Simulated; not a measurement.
**Fault energy along a straight shift: rock-salt CaO, (100) plane**

A periodic column of 10 atoms of rock-salt CaO, 12.1 Å high, is shifted on one (100) plane along ½⟨110⟩ by a part s of the full lattice translation (3.42 Å), which needn't be a system on which this crystal slips. Atoms relax along the normal alone. The height of the cell is held, which stores elastic energy in the column and can raise γ by a tenth or more near the midpoint. γ counts from the perfect crystal, is rounded to 10 mJ/m² and is symmetric about s = 0.5. Two Fourier terms, γ = A·sin²(πs) + B·sin²(2πs), make γ/x = (A + 4B) - 4B·x a line in x = sin²(πs), since sin²(2πs) = 4x(1 - x). These are PBE (plane waves to 420 eV, PAW) values and carry that method's errors. All rows share a 8×8×3 k mesh and Fermi-Dirac smearing of 0.05 eV (energies taken to zero smearing), without spin polarisation or spin-orbit coupling. Tilting the cell moves the k points along the normal.

| s | x | γ/x (J/m²) | γ (mJ/m²) |
|---|---|---|---|
| 0.10 | 0.095 | 1.79 | 170 |
| 0.16 | 0.232 | 1.77 | 410 |
| 0.22 | 0.406 | 1.72 | 700 |
| 0.28 | 0.594 | 1.67 | 990 |
| 0.34 | 0.768 | 1.60 | 1230 |
| 0.50 | 1.000 | ? | ? |

**Question.** Using a straight line, estimate the missing γ/x at x = 1.000 from the other rows, showing the fit.

**Answer.** With u = x - 0.42, the rows have u = -0.32500, -0.18800, -0.01400, 0.17400, 0.34800. Means: u -0.0010000, γ/x 1.710. About the means, the sum of products is -0.082660 and the sum of squares of u is 0.29254; the slope is their ratio. Least squares gives γ/x = 1.710 - 0.283·u. Residuals (row less fit): -0.012, 0.007, 0.006, 0.009, -0.012; standard error 0.012 (degrees of freedom: 3). The slope is -4B, so B = 0.07 J/m². At the withheld row, u = 0.58000, so γ/x = 1.710 - 0.283 × 0.58000 = 1.546 J/m². The calculation gives 1.52 J/m², 0.026 J/m² below the prediction (9.6 % of the range of γ/x in the table). The row lies outside the fitted rows, so this is an extrapolation.

A run at s = 0.41 isn't shown. The withheld row is the midpoint of the path, where γ/x = γ = A; a path off this straight line can cost less. Only series are tabulated that rise all the way to the midpoint and whose fitted rows scatter about the line by under 15 % of the table's range (standard error). Where residuals curve, a third Fourier term may be missing.

Each row is one calculation, so residuals can be the form's limits or numerical noise.
